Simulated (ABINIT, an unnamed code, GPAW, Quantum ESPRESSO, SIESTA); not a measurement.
## Hf2HC (R-3m, 4 atoms in the cell) computed with different codes at matched settings

Self-consistent single point.

```yaml
crystal:
  lattice:
    - [1.64565, 0.95011, 5.17841]
    - [-1.64565, 0.95011, 5.17841]
    - [0.00000, -1.90023, 5.17841]
  atoms:
    - { symbol: Hf, position: [0.75545, 0.75545, 0.75545] }
    - { symbol: Hf, position: [0.24455, 0.24455, 0.24455] }
    - { symbol: H, position: [0.00000, 0.00000, 0.00000] }
    - { symbol: C, position: [0.50000, 0.50000, 0.50000] }
```

All programs got the same cell, k-point mesh and kind of occupations (in the unnamed code's words: kpoints.mp_grid.grid = 11 11 11; scf.occupations.method = gaussian; scf.occupations.width = 0.1 eV); potentials, basis and cutoffs are each program's usual ones.

```json
[
 {"code": "SIESTA", "model": "GGA PBEsol, numerical atomic orbitals DZP, PseudoDojo PBEsol standard norm-conserving potentials (rewritten from UPF to PSML)", "pressure (GPa)": "-3.89", "largest force (eV/Å)": "0.100", "k-points": "666", "cutoff": "grid 300 Ry"},
 {"code": "unnamed code", "model": "PBEsol, PAW files made with PBE", "pressure (GPa)": "-2.91", "largest force (eV/Å)": "0.032", "k-points": "146", "cutoff": "420 eV"},
 {"code": "Quantum ESPRESSO", "model": "PBEsol, GBRV 1.5 ultrasoft (PBESOL) pseudopotentials", "pressure (GPa)": "-3.16", "largest force (eV/Å)": "0.039", "k-points": "146", "cutoff": "40 Ry"},
 {"code": "GPAW", "model": "PBEsol, GPAW PAW datasets PBEsol (made by gpaw-setup)", "pressure (GPa)": "–", "largest force (eV/Å)": "0.036", "k-points": "146", "cutoff": "900 eV"},
 {"code": "ABINIT", "model": "PBEsol, norm-conserving pseudopotentials (PseudoDojo nc-sr-04 PBEsol standard)", "pressure (GPa)": "-2.58", "largest force (eV/Å)": "0.058", "k-points": "146", "cutoff": "1116 eV"}
]
```

A dash marks a value that a program does not give, or that is left out as unsure.

The spread over the programs that give each value: pressure within 1.31 GPa; size of the largest force, whatever its direction, within 0.068 eV/Å.

The starting cell comes from a database of computed structures (which also holds hypothetical and non-ambient phases and stackings), without a prior relaxation at this level. On the unnamed code's run: Spin-orbit coupling is off.

**Question.** Why do the programs differ, and what cannot be compared?

**Answer.** Differences of this kind can come from the potentials, where these differ, and from what each basis and cutoff leave unconverged. The valence holds different numbers of electrons (SIESTA 29, the unnamed code 57, Quantum ESPRESSO 29, GPAW 29, ABINIT 29). The zero of total energies and Fermi levels follows the potentials and each program's conventions, so they are not compared here. SIESTA uses small atom-centred bases, whose incompleteness enters pressures, forces and empty levels differently from a plane-wave cutoff. The unnamed code's pressure is given at a fixed set of plane waves, as the other plane-wave codes print theirs; with its correction for the finite basis it is -2.76 GPa. The pressure of GPAW is left out: its cutoff lies under the one at which its stress was checked. The programs reduce the same mesh by symmetry to different extents, which changes the work and not the result. In the force vectors, SIESTA (by 0.135) lies more than 0.08 eV/Å from the median of the plane-wave programs. The forces on the Hf atoms point the opposite way in SIESTA and GPAW to those in the unnamed code, Quantum ESPRESSO and ABINIT, so the similar sizes in GPAW and the unnamed code are no agreement.

Left out of this page: FLEUR (not drawn, or without a comparable value).

Keys are those of the unnamed code.
